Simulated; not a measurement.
Take In2Ni3Se2 (space group R-3m, No. 166; non-magnetic; a cell from a computed database, its experimental status unchecked) as the base.

```
CELL_PARAMETERS angstrom
      2.67417     1.54393     4.69057
     -2.67417     1.54393     4.69057
      0.00000    -3.08787     4.69057
ATOMIC_POSITIONS crystal
  In 0.00000 0.00000 0.00000
  In 0.50000 0.50000 0.50000
  Ni 0.00000 0.00000 0.50000
  Ni 0.50000 0.00000 0.00000
  Ni 0.00000 0.50000 0.00000
  Se 0.28476 0.28476 0.28476
  Se 0.71524 0.71524 0.71524
```

Cartesian axes are those of the cell as printed.

Level of theory: DFT with PBEsol, PAW potentials and a 420 eV plane-wave cutoff, no spin-orbit coupling.

Strains are applied to the cell and any free atomic positions relax; under biaxial strain the out-of-plane vector relaxes too; under stress the whole cell relaxes.

One change was made to it. Results:

| quantity | base | after |
|---|---|---|
| energy relative to the base (free energy F) | 0 meV/atom | +27 meV/atom |
| volume per atom | 16.60 Å³ | 15.86 Å³ |

Q: What was done to the base?
A) uniaxial stress, 1 GPa tension along z
B) strain tensor (xx, yy, zz, yz, xz, xy) = (+0.61, −0.20, −0.18, −1.04, +0.03, −0.36) %
C) biaxial strain −3.80 %, plane normal [001], relaxed out of plane
D) uniaxial strain ε_zz = −2.99 %

A: C, biaxial strain −3.80 %, plane normal [001], relaxed out of plane. For comparison, the energy relative to the base in the other runs: uniaxial strain ε_zz = −2.99 % gives +7.8 meV/atom; uniaxial stress, 1 GPa tension along z gives +0.5 meV/atom; strain tensor (xx, yy, zz, yz, xz, xy) = (+0.61, −0.20, −0.18, −1.04, +0.03, −0.36) % gives +1.4 meV/atom.

Without a gap, meshes like the base's 11×11×11 leave anisotropic stresses uncertain by several tenths of a GPa, and small strain energies with them. Stability under load was not tested beyond the relaxation. Starting moments died away, wholly or in part, for the base; another magnetic solution may exist. The final runs are not spin-polarised.
